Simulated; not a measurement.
An input (PBEsol, PAW, 420 eV (no SOC)):

Input:
```yaml
crystal:
  lattice:
    - [2.831550859, 0, 0]
    - [-1.4157754295, 2.452194976, 0]
    - [0, 0, 12.3826894241]
  atoms:
    - { symbol: Cr, position: [0.3333333333, 0.6666666667, 0.0849855927] }
    - { symbol: Cr, position: [0.6666666667, 0.3333333333, 0.9150144073] }
    - { symbol: Cr, position: [0.6666666667, 0.3333333333, 0.5849855927] }
    - { symbol: Cr, position: [0.3333333333, 0.6666666667, 0.4150144073] }
    - { symbol: Ga, position: [0.3333333333, 0.6666666667, 0.75] }
    - { symbol: Ga, position: [0.6666666667, 0.3333333333, 0.25] }
    - { symbol: C, position: [0, 0, 0.5] }
    - { symbol: C, position: [0, 0, 0] }
basis: { ecutwfc: 420, ecutrho_ratio: 4, xc_grid: 2, fft_grid_basis: typed }
kpoints: { mp_grid: { grid: [19, 19, 4] } }
hamiltonian:
  xc: pbesol
  dispersion: none
  pseudopotentials: { kind: paw }
scf: { occupations: { method: fermi_dirac, width: 0.05 } }
relax: { f_tol: 0.005, max_steps: 50, cell: { stress_tol: 0.01, sigma_target: [0, 0, 1, 0, 0, 0] } }
output: { forces: true, stress: true }
checkpoint: { write: state.ck, write_every: 1000 }
```

Which symmetry and how many k-points will the program report, and about how many plane waves at Γ?

Space group P63/mmc (ITA 194) with 24 operations, k-points 120 of 1444, and 1697 plane waves at Γ.

Load acts through the strain it causes; cell and atoms are relaxed under it. sigma_target is in GPa, compression positive, in the order xx, yy, zz, yz, xz, xy. Beyond what the load breaks, stability against distortions was not tested. All final runs are without spin polarisation. The cell was made from Cr$_{2}$GaC (space group P6_3/mmc, No. 194; non-magnetic; a cell from a computed database, its experimental status unchecked) by this change: uniaxial stress, 1 GPa compression along z. Cr2GaC has a high density of states at the Fermi level and may be magnetic at this level.
